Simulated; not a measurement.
**MgSe (F-43m, No. 216, 2 atoms in the cell; start mp-13031; another space group than a measured phase of this formula): lattice parameter a by level of theory**

No measured value is used here.

Q: Put these levels in order of the lattice parameter a that they give for MgSe (F-43m, No. 216, 2 atoms in the cell; start mp-13031; another space group than a measured phase of this formula), smallest first: LDA, PBE, r²SCAN.

A: LDA (5.871 Å), r²SCAN (5.947 Å), PBE (5.995 Å)

PBE: the relaxation could not lower the start's symmetry, so the cell can be a saddle point above a distorted one. Cutoffs differ between the levels. The program's density-functional and Hartree–Fock values are scalar-relativistic unless marked +SOC, with PAW data made under PBE.

A start named mp-… is a Materials Project structure, which need not be a measured phase.
